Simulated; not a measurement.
GaN (I-4m2), PBE with spin-orbit coupling, rigid bands run with an electronic-structure code: Condition of this run: biaxial stress in (001) of -8 GPa (compression positive) (the target of the relaxation). band gap 1.36 eV, N_c = 1.48e18 cm⁻³ and N_v = 1.27e19 cm⁻³ at 300 K, conductivity masses along y (a = (0.00, 2.33, 2.16) Å; b = (2.33, 0.00, 2.16) Å; c = (2.33, 2.33, 0.00) Å) of 0.161 mₑ (electrons) and 0.971 mₑ (holes). Take k_BT = 0.02585 eV.

### Question
Find the intrinsic carrier density and the intrinsic Fermi level.

### Answer
n_i = √(N_c N_v) exp(−E_g/2k_BT) = 4.34e18 × exp(−26.30) = 1.6e7 cm⁻³. The level lies (k_BT/2) ln(N_v/N_c) = 28 meV from mid-gap (positive towards the conduction band). Each 0.1 eV added to the gap lowers n_i by a factor of 6.9.

### Question
What thermal injection velocity √(2k_BT/πm) limits a ballistic channel along the direction named?

### Answer
1.34e7 cm/s for electrons and 5.46e6 cm/s for holes, a ratio of √(m_h/m_e) = 2.46, for dilute carriers.

### Question
A film of it is 8 nm thick, with its normal along the direction named. Estimate the confinement energies in an infinite well.

### Answer
ħ²π²/(2m t²) = 0.376 eV·nm²/(m/mₑ × t²) gives 36.5 meV for electrons and 6.05 meV for holes, so the gap would widen to about 1.40 eV. Finite barriers and nonparabolic bands lower this, and with several valleys or bands the heaviest mass along the normal sets the lowest level, not this average.

Rigid, parabolic bands with the computed gap; masses take one relaxation time for all states. Geometry: cell and atoms relaxed with PBEsol.
